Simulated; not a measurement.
**Amorphous Ti$_{10}$Al$_{12}$O$_{38}$**

Preparation: random packing, a CHGNet melt and quench, and a DFT relaxation. O atoms were pushed apart under 1.9 Å during the dynamics, to hinder bonds among them. The hot cell started wider than the set density and was brought back towards it in steps. It is the lowest in DFT energy of 2 quenches. It is a model cell: composition and starting density were chosen by hand, and all elements were melted together. No dispersion term was used. It was annealed in between by ab initio MD, 161 steps of 2.0 fs from 1650 K.

Methods: PBE, scalar-relativistic without spin-orbit coupling; r2SCAN, scalar-relativistic without spin-orbit coupling. Geometry, pressure, stress and energy are those of the PBE run. Its sampling: a 2×2×2 Γ-centred mesh; Fermi-Dirac width 0.02 eV; no spin polarisation. Other functionals are single points at the zone centre (r2SCAN at 500 eV), free to take moments where seeds were set. At PBE the levels at the filled edge of the gap are localised (band-tail or defect states), and the nearest spread-out levels lie 3.1 eV apart at the zone centre.

| Property | Value |
|---|---|
| Number of atoms in the cell | 60 |
| Density (held, not predicted) | 3.11 g/cm³ |
| Volume per atom | 12.55 Å³ |
| Pressure on a 2×2×2 Γ-centred mesh | 0.09 GPa |
| Largest force and stress component on that mesh (the relaxation ran on the zone centre alone) | 0.08 eV/Å and 2.6 GPa |
| Energy relative to anatase TiO2 + corundum (lowest mix at this level among the phases computed, not always the ambient ones) | 0.166 eV/atom |
| Level gap on a 2×2×2 Γ-centred mesh (PBE) | 1.79 eV |
| Level gap at the zone centre (PBE) | 1.81 eV |
| Level gap at the zone centre (r2SCAN) | 2.12 eV |

Cut-offs for bonds: Ti-Ti 3.12 Å, Ti-Al 2.89 Å, Ti-O 2.30 Å, Al-Al 2.66 Å, Al-O 2.34 Å, O-O 1.58 Å. Two cations that share two anions don't count as bonded, nor two that share one unless they lie closer than Ti-Ti 3.04 Å, Ti-Al 2.81 Å, Al-Al 2.59 Å.

```json
{
  "Mean coordination of Ti by anions": "4.80 (2 with 4, 8 with 5)",
  "Mean coordination of Al by anions": "4.67 (6 with 4, 4 with 5, 2 with 6)",
  "Mean coordination of O": "2.74 (11 with 2, 26 with 3, 1 with 4)",
  "Mean Al-O bond": "1.858 Å (spread 0.103 Å, 56 counted)",
  "Mean Ti-O bond": "1.917 Å (spread 0.102 Å, 48 counted)"
}
```

Its density started from a set value of 3.11 g/cm³. Cooling (nominally 280 K/ps over its main leg) ran many orders faster than in experiment, which tends to leave more defects and strain. One small periodic cell is one sample of the glass; other quenches scatter about these values. The volume was held where the preparation left it, at a PBE pressure of 0.1 GPa. Stress components on the final sampling reach 2.6 GPa.
